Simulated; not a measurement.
BP, response to strain

Base system: BP in the zinc blende structure (space group F-43m, No. 216).

```yaml
crystal:
  lattice:
    - [0.00000, 2.27424, 2.27424]
    - [2.27424, 0.00000, 2.27424]
    - [2.27424, 2.27424, 0.00000]
  atoms:
    - { symbol: P, position: [0.75000, 0.75000, 0.75000] }
    - { symbol: B, position: [0.00000, 0.00000, 0.00000] }
```

Cartesian axes are those of the cell as printed.

Strains are applied to the cell and any free atomic positions relax; under biaxial strain the out-of-plane vector relaxes too; under stress the whole cell relaxes.

Method: PBE (PAW, no spin-orbit coupling).

| case | space group | smallest direct gap | shortest interatomic distance |
|---|---|---|---|
| base | F-43m (No. 216) | 3.39 eV | 1.970 Å |
| biaxial strain −1.00 %, plane normal [001], relaxed out of plane | I-4m2 (No. 119) | 3.34 eV | 1.959 Å |
| isotropic strain −3.43 % | F-43m (No. 216) | 3.57 eV | 1.902 Å |
| isotropic strain −2.49 % | F-43m (No. 216) | 3.52 eV | 1.921 Å |
| isotropic strain −1.87 % | F-43m (No. 216) | 3.48 eV | 1.933 Å |
| isotropic strain +2.15 % | F-43m (No. 216) | 3.31 eV | 2.012 Å |
| isotropic strain +4.57 % | F-43m (No. 216) | 3.23 eV | 2.060 Å |
| uniaxial strain ε_xx = −1.91 % | I-4m2 (No. 119) | 3.23 eV | 1.957 Å |
| uniaxial strain ε_yy = −0.20 % | I-4m2 (No. 119) | 3.38 eV | 1.968 Å |
| uniaxial stress, 5 GPa compression along z | I-4m2 (No. 119) | … | … |

Task: Some entries are withheld; estimate them.

Result: 
- uniaxial stress, 5 GPa compression along z, smallest direct gap: 3.22 eV
- uniaxial stress, 5 GPa compression along z, shortest interatomic distance: 1.963 Å

Stability under load was not tested beyond the relaxation.
